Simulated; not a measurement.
Consider the surface energy of the Sc(0001) slab, the mean of its two faces. Reaction: 16 Sc (hcp) → cell A.

Cell A: a slab of Sc (hcp, P6₃/mmc) cut along (0001), 16 atoms, hexagonal cell of 3.32 Å (9.5 Å²), symmetry P-3m1 within 0.02 Å, 38.7 Å thick under 16 Å of vacuum, in-plane vectors held at the crystal's; planes from bottom to top: Sc × 16; all atoms within 0.5 Å of the crystal's sites, in a cell too small to show a reconstruction; spin state with PBE: run without spin, k-point mesh 16×16×1.
```yaml
crystal:
  lattice:
    - [3.31781, 0.00000, 0.00000]
    - [1.65890, 2.87330, 0.00000]
    - [0.00000, 0.00000, 54.25653]
  atoms:
    - { symbol: Sc, position: [0.66667, 0.66667, 0.14290] }
    - { symbol: Sc, position: [0.00000, 0.00000, 0.18909] }
    - { symbol: Sc, position: [0.66667, 0.66667, 0.23716] }
    - { symbol: Sc, position: [0.00000, 0.00000, 0.28497] }
    - { symbol: Sc, position: [0.66667, 0.66667, 0.33273] }
    - { symbol: Sc, position: [0.00000, 0.00000, 0.38052] }
    - { symbol: Sc, position: [0.66667, 0.66667, 0.42831] }
    - { symbol: Sc, position: [0.00000, 0.00000, 0.47610] }
    - { symbol: Sc, position: [0.66667, 0.66667, 0.52390] }
    - { symbol: Sc, position: [0.00000, 0.00000, 0.57169] }
    - { symbol: Sc, position: [0.66667, 0.66667, 0.61948] }
    - { symbol: Sc, position: [0.00000, 0.00000, 0.66727] }
    - { symbol: Sc, position: [0.66667, 0.66667, 0.71503] }
    - { symbol: Sc, position: [0.00000, 0.00000, 0.76284] }
    - { symbol: Sc, position: [0.66667, 0.66667, 0.81091] }
    - { symbol: Sc, position: [0.00000, 0.00000, 0.85710] }
```

Reference: Sc (hcp, P6₃/mmc), 2 atoms in the cell, the relaxed perfect crystal repeated, atoms not moved again, k-point mesh 16×16×9 on the run's own vectors.

Plane-wave PAW calculations with the program, its PAW set soft_1, cutoff 420 eV. The structures are at rest with PBE, within the held lattices. Neutral cells; Fermi-Dirac smearing of at most 0.10 eV in the solids, energies taken to zero width. A dispersion term (D3(BJ), or D4 for r2SCAN) was computed beside these levels and is taken off wherever the name lacks it. Space groups of crystals are read within 0.01 Å. No zero-point or thermal terms. No structure search was made; lower ones may exist. Values are for these cell sizes.

Problem. What is the computed value (PBE)?

Solution. 1.26 J/m², for 16 Sc (hcp) → cell A.
